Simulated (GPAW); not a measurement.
Input and output of a self-consistent single point for Al (Fm-3m, 1 atom in the cell) (GPAW).

Method: PBEsol, GPAW PAW datasets PBEsol (made by gpaw-setup) (plane waves; GPAW).

```yaml
crystal:
  lattice:
    - [0.00000, 2.03107, 2.03107]
    - [2.03107, 0.00000, 2.03107]
    - [2.03107, 2.03107, 0.00000]
  atoms:
    - { symbol: Al, position: [0.00000, 0.00000, 0.00000] }
```

Reference input (self-consistent single point, DFT PBEsol, plane waves, GPAW PAW datasets PBEsol (made by gpaw-setup)): mode = pw; ecut = 600 eV; xc = PBEsol; kpts = 14 14 14; mesh shift (steps) = 0 0 0; occupations.name = methfessel-paxton; occupations.width = 0.1 eV; occupations.order = 0; nbands = -5; convergence.forces = 0.001 eV/Å; symmetry.symmorphic = false; symmetry.tolerance = 0.0005. This run's input differs from it in these lines:

```diff
@@ -14,3 +14,3 @@
             kpts={'size': (14, 14, 14), 'gamma': True},
-            occupations={'name': 'methfessel-paxton', 'width': 0.1, 'order': 0},
+            occupations={'name': 'improved-tetrahedron-method'},
             nbands=-5,
```

The program printed (abridged):

```
     iter     time        total  log10-change:
                         energy   eigst   dens  force
iter:   1 --:--:--    -4.080790
iter:   2 --:--:--    -4.080768   -2.89  -0.93
iter:   3 --:--:--    -4.076370   -2.87  -0.95
iter:   4 --:--:--    -4.075980   -5.15  -1.90
iter:   5 --:--:--    -4.075990c  -6.46  -2.37
iter:   6 --:--:--    -4.076067c  -5.13  -2.40
iter:   7 --:--:--    -4.076067c  -7.48c -3.19
iter:   8 --:--:--    -4.076067c  -6.30  -2.98
iter:   9 --:--:--    -4.076067c  -8.35c -4.22c
iter:  10 --:--:--    -4.076067c  -8.99c -4.61c -24.78c
Converged after 10 iterations.

Dipole moment: (-0.000000, 0.000000, -0.000000) |e|*Ang

Energy contributions relative to reference atoms: (reference = -6590.127727)

Kinetic:         +3.245972
Potential:       -1.453209
External:        +0.000000
XC:              -5.862563
Entropy (-ST):   +0.000000
Local:           -0.006266
SIC:             +0.000000
--------------------------
Free energy:     -4.076067
Extrapolated:    -4.076067

Showing only first 2 kpts
 Kpt  Band  Eigenvalues  Occupancy
  0     0     -4.07054    2.00000
  0     1     19.49030    0.00000
  0     2     19.49037    0.00000

  1     0     -3.88757    2.00000
  1     1     18.03700    0.00000
  1     2     18.03700    0.00000

Fermi level: 6.98581

No gap
No difference between direct/indirect transitions
Energy (eV): -4.076067

Forces in eV/Ang:
  0 Al    0.00000   -0.00000    0.00000

Stress tensor:
     0.019261     0.000000     0.000000
     0.000000     0.019261    -0.000000
     0.000000    -0.000000     0.019261
Stress (GPa, Voigt): [ 3.086  3.086  3.086 -0.     0.     0.   ]
```

The run converged in 10 iterations. GPAW prints stress with tension positive. Against the reference run the free energy falls by 1.3 meV/atom and the pressure goes from -2.74 to -3.09 GPa.

The starting cell has typed, rounded lattice constants, without a prior relaxation at this level. Its lattice was rescaled by up to half a per cent. With a pressure of about -3 GPa the cell is away from its equilibrium volume at this level.
